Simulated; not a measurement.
Start of a relaxation of WS2 on SiC-ML (WS2 trigonal-prismatic (1H); facing S atop C, held by symmetry; SiC-ML a predicted or substrate-bound sheet, here free; layers strained to one cell):

```xyz
5
Lattice="3.0912 0.0000 0.0000 -1.5456 2.6771 0.0000 0.0000 0.0000 24.4900" Properties=species:S:1:pos:R:3 pbc="T T T"
Si     0.0000     1.7847     9.0000
C      1.5456     0.8924     9.0000
S      1.5456     0.8924    12.3500
W      0.0000     0.0000    13.9200
S      1.5456     0.8924    15.4900
```

All values below come from PBE+D3(BJ) (plane waves to 420 eV, PAW). Scalar-relativistic, without spin–orbit coupling. Its k-point mesh 12×12×1, Fermi–Dirac width 0.01 eV. A dipole correction is on.

Held fixed: the whole cell; free forces relaxed under 0.012 eV/Å.

What does it relax into, and how much energy is released?

The energy falls by 0.036 eV, and the end has space group P3m1, which the start had and the run cannot lower; the largest move of an atom within the cell is 0.168 Å (C2).

```xyz
5
Lattice="3.0912 0.0000 0.0000 -1.5456 2.6771 0.0000 0.0000 0.0000 24.4900" Properties=species:S:1:pos:R:3 pbc="T T T"
Si     0.0000     1.7847     8.8392
C      1.5456     0.8924     8.8315
S      1.5456     0.8924    12.4290
W      0.0000     0.0000    14.0294
S      1.5456     0.8924    15.6308
```
